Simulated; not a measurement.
Results of r²SCAN+SOC (plane waves, PAW) for cubic perovskite BaMoO₃.

Settings: plane-wave cutoff 560 eV, 14×14×14 k mesh, Fermi–Dirac smearing 0.05 eV, PAW data made under PBE.

Pressure at four volumes; x = ln(V/13.173 Å³). One pressure is withheld.

| V (Å³/atom) | x | P (GPa) |
|---|---|---|
| 12.383 | -0.0618 | ? |
| 12.646 | -0.0408 | 8.67 |
| 13.173 | 0.0000 | 0.00 |
| 13.964 | 0.0583 | -9.87 |

### Question
Pass a parabola P(x) through the three rows shown, estimate the bulk modulus and its pressure derivative near zero pressure, and predict the withheld pressure.

### Answer
Slopes between the rows: (0.00 − (8.67))/(0.0000 − (-0.0408)) = -212.50 and (-9.87 − (0.00))/(0.0583 − (0.0000)) = -169.30 GPa. Their difference over the span 0.0991 is c = 43.20/0.0991 = 435.9 GPa, so P(x) = 8.67 + (-212.50)(x − (-0.0408)) + 435.9 (x − (-0.0408))(x − (0.0000)). At the middle row B = −dP/dx = −[-212.50 + 435.9 × 0.0408] = 194.7 GPa, and B′ = dB/dP = 2c/B = 4.5. At x = -0.0618 the parabola gives 13.70 GPa; the run gives 13.78 GPa. The Birch–Murnaghan fit to the energies at all volumes has B0 = 193 GPa and B′ = 4.6.

Note: the run has no spin polarisation, so it can have missed a magnetic state; the relaxation could not lower the start's symmetry, so the cell can be a saddle point above a distorted one; functionals without U or exact exchange can leave correlated insulators metallic, so the missing gap need not be real.
